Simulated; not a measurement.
Take CaSe in the rock salt structure (space group Fm-3m, No. 225) as the base.

```
CELL_PARAMETERS angstrom
      0.00000     2.97897     2.97897
      2.97897     0.00000     2.97897
      2.97897     2.97897     0.00000
ATOMIC_POSITIONS crystal
  Ca 0.00000 0.00000 0.00000
  Se 0.50000 0.50000 0.50000
```

Cartesian axes are those of the cell as printed.

The values are results of PBE, PAW, 420 eV (without spin-orbit coupling), not measurements.

For the base:

| Quantity | Result |
|---|---|
| Band gap | 2.08 eV |

The change: compressive biaxial strain of 3.00 % in the plane normal to [001], as in epitaxy on a mismatched substrate; the out-of-plane cell vector and the atoms relax.

Predict the new in-plane stress, band gap and out-of-plane strain.

The mean in-plane stress (compression positive) is +4.3 GPa; the band gap drops by 0.13 eV (2.08 eV → 1.95 eV); the out-of-plane strain is +1.16 %.

No phonon test of stability was made.
